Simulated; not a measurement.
Diamond-structure Si under load (the strain lowers its space group to I4_1/amd; this is not the β-tin phase), PBEsol, rigid bands. Condition of this run: uniaxial stress zz = -3 GPa (compression positive) (the target of the relaxation). Band gap 0.32 eV, N_c = 1.99e19 cm⁻³ and N_v = 1.72e19 cm⁻³ at 300 K, conductivity masses along x (a = (0.00, 2.70, 2.78) Å; b = (2.70, 0.00, 2.78) Å; c = (2.70, 2.70, 0.00) Å) of 0.341 mₑ (electrons) and 0.250 mₑ (holes). Take k_BT = 0.02585 eV.

Question: Find the intrinsic carrier density and the intrinsic Fermi level.

Answer: n_i = √(N_c N_v) exp(−E_g/2k_BT) = 1.85e19 × exp(−6.19) = 3.8e16 cm⁻³. The level lies (k_BT/2) ln(N_v/N_c) = -2 meV from mid-gap (positive towards the conduction band). Each 0.1 eV added to the gap lowers n_i by a factor of 6.9.

Question: What built-in voltage has an abrupt junction with N_A = 1e17 and N_D = 1e18 cm⁻³, all dopants ionised?

Answer: V_bi = E_g/e − (k_BT/e) ln(N_c N_v/(N_A N_D)) = 0.32 − 0.02585 × 8.14 = 0.11 V, for the computed gap.

Question: What thermal injection velocity √(2k_BT/πm) limits a ballistic channel along the direction named?

Answer: 9.21e6 cm/s for electrons and 1.08e7 cm/s for holes, a ratio of √(m_h/m_e) = 0.856, for dilute carriers.

Rigid bands with the computed gap. PBEsol strongly underestimates the gap of silicon, so n_i comes out orders of magnitude too high and V_bi far too low for the real material; masses take one relaxation time for all states. Spin-orbit coupling is left out; where it splits the top of the valence band, N_v and the p-type Seebeck coefficient come out somewhat high without it.
